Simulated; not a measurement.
Surface energy of the (110) surface of rock-salt NaCl in its 1x1 cell (cut with top plane Cl + Na, bottom plane Cl + Na), outermost plane spacing 2.01 Å in the ideal cut, worked from total energies, which count from the potentials' own zero.

These are PBE (plane waves to 420 eV, PAW) values and carry that method's errors.

Set-up: 14 atoms, Cl7Na7, 12.1 Å thick at the start; mesh 6x5x1; 0.025 eV smearing; dipole correction on; all atoms relaxed; held to the start's symmetry, so lower structures may exist; no spin, no spin-orbit, no U.

```json
[
 {"quantity": "slab, Cl7Na7", "value": "-17985.9692 eV"},
 {"quantity": "bulk cell, ClNa, on the slab's in-plane mesh", "value": "-2569.5550 eV"},
 {"quantity": "area of one face", "value": "22.953 Å²"}
]
```

Q: What surface energy follows, as the mean over the slab's two faces?

A: the slab holds N = 7 bulk cells, so E(slab) − N·E(bulk) = 0.916 eV. Divided by 2A = 45.91 Å² this is 20.0 meV/Å², and with 1 eV/Å² = 16.02 J/m², γ = 0.32 J/m².
